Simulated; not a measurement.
Consider a 54-atom cell of (Zn,Cd)Se started in the zinc blende structure, site fractions Zn 0.444, Cd 0.556, short-range order +0.03 among the nearest mixed sites of the first mixed sublattice (0 is random, a negative value favours unlike neighbours), space group P1 at the end. Its start:

```xyz
54
Lattice="-0.0011 9.0042 9.0045 9.0041 -0.0009 9.0043 9.0038 9.0038 -0.0006" Properties=species:S:1:pos:R:3 pbc="T T T"
Cd    -0.0014     0.0544    -0.1040
Cd     3.0136     2.9756    -0.0216
Cd     6.0055     5.9582    -0.0498
Cd     3.0603     0.0075     2.9550
Cd     6.0515     2.9487     2.9619
Cd     9.0290     5.9117     2.9784
Zn     6.0971    -0.0127     5.9798
Zn     9.0173     2.9071     5.9819
Cd    12.0604     5.9451     5.9938
Zn    -0.0211     3.0963     2.9973
Zn     2.9217     6.0273     3.0550
Cd     5.9221     9.0415     3.0218
Cd     2.9614     3.0463     5.9657
Cd     5.9723     6.0196     5.9917
Cd     8.9720     9.0432     6.0340
Zn     6.0384     2.9945     9.0399
Cd     8.9713     5.9745     9.0865
Cd    12.0072     9.0164     9.0619
Zn     0.0043     6.0341     5.9292
Zn     2.9451     9.0076     5.9523
Cd     5.9875    12.0257     6.0160
Cd     2.9902     6.0150     9.0190
Zn     6.0154     9.0134     9.0432
Zn     8.9908    11.9924     9.0402
Zn     6.0557     6.0100    11.9994
Zn     9.0036     8.9988    12.0616
Zn    11.9776    11.9796    12.0100
Se     1.3995     1.6009     1.5913
Se     4.3983     4.5974     1.6100
Se     7.5066     7.5174     1.4978
Se     4.6071     1.4189     4.6032
Se     7.5836     4.3905     4.6050
Se    10.5100     7.5068     4.5041
Se     7.4251     1.5804     7.4207
Se    10.3992     4.4045     7.4194
Se    13.6024     7.6114     7.4114
Se     1.4074     4.5932     4.4333
Se     4.3154     7.5075     4.5090
Se     7.5817    10.6183     4.4088
Se     4.5929     4.4063     7.6073
Se     7.4126     7.5813     7.6101
Se    10.4281    10.6040     7.6059
Se     7.4126     4.4311    10.5864
Se    10.4796     7.5240    10.6845
Se    13.5000    10.6882    10.5090
Se     1.4985     7.4913     7.3219
Se     4.4954    10.3324     7.4911
Se     7.6862    13.5075     7.4846
Se     4.6918     7.4840    10.5092
Se     7.5920    10.4119    10.4396
Se    10.5237    13.3189    10.4965
Se     7.5176     7.5016    13.4930
Se    10.5025    10.4903    13.4957
Se    13.5195    13.4922    13.3159
```

The mixing enthalpy is taken against the end members in the zinc blende type (which need not be the stable form of CdSe), relaxed in the same cell and mesh.

Computed with PBE (plane waves to 420 eV, PAW). Spin–orbit coupling is left out; PBE gaps are too small against experiment. Its k-point mesh 2×2×2 shifted by 0.5, 0.5, 0.5, Fermi–Dirac width 0.01 eV.

Problem. Predict the alloy's volume, bond lengths, mixing enthalpy and gap.

Solution. 
| Property | Value |
|---|---|
| volume per atom | 26.86 Å³ |
| Cd–Se bonds (within 1.22 times the sum of covalent radii) | 2.661 Å on average, from 2.630 to 2.700 (60) |
| Se–Zn bonds (within 1.22 times the sum of covalent radii) | 2.516 Å on average, from 2.461 to 2.569 (48) |
| mixing enthalpy per site of the mixed sublattice | 33 meV |
| departure of the mean lattice parameter from Vegard's line | under 0.15 %, inside the noise of the relaxations |
| PBE gap over the mesh and listed points off it | 0.65 eV |
